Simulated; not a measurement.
Zinc-blende (cubic) BN, distorted to R3m by tension along [111], the program with r2SCAN, rigid bands: Condition of this run: uniaxial stress along [111] of -9 GPa (compression positive) (the target of the relaxation). band gap 4.98 eV, N_c = 2.16e19 cm⁻³ and N_v = 5.43e19 cm⁻³ at 300 K, direction-averaged conductivity masses of 0.381 mₑ (electrons) and 0.679 mₑ (holes). Take k_BT = 0.02585 eV.

Q: What thermal injection velocity √(2k_BT/πm) limits a ballistic channel?

A: 8.72e6 cm/s for electrons and 6.53e6 cm/s for holes, a ratio of √(m_h/m_e) = 1.33, for dilute carriers.

Q: Find the intrinsic carrier density and the intrinsic Fermi level.

A: n_i = √(N_c N_v) exp(−E_g/2k_BT) = 3.42e19 × exp(−96.32) = 5.1e-23 cm⁻³. The level lies (k_BT/2) ln(N_v/N_c) = 12 meV from mid-gap (positive towards the conduction band). Each 0.1 eV added to the gap lowers n_i by a factor of 6.9.

Q: A film of it is 8 nm thick. Estimate the confinement energies in an infinite well.

A: ħ²π²/(2m t²) = 0.376 eV·nm²/(m/mₑ × t²) gives 15.4 meV for electrons and 8.65 meV for holes, so the gap would widen to about 5.00 eV. Finite barriers and nonparabolic bands lower this, and with several valleys or bands the heaviest mass along the normal sets the lowest level, not this average.

Rigid, parabolic bands with the computed gap; masses take one relaxation time for all states. Spin-orbit coupling is left out. Geometry: cell and atoms relaxed with PBEsol.
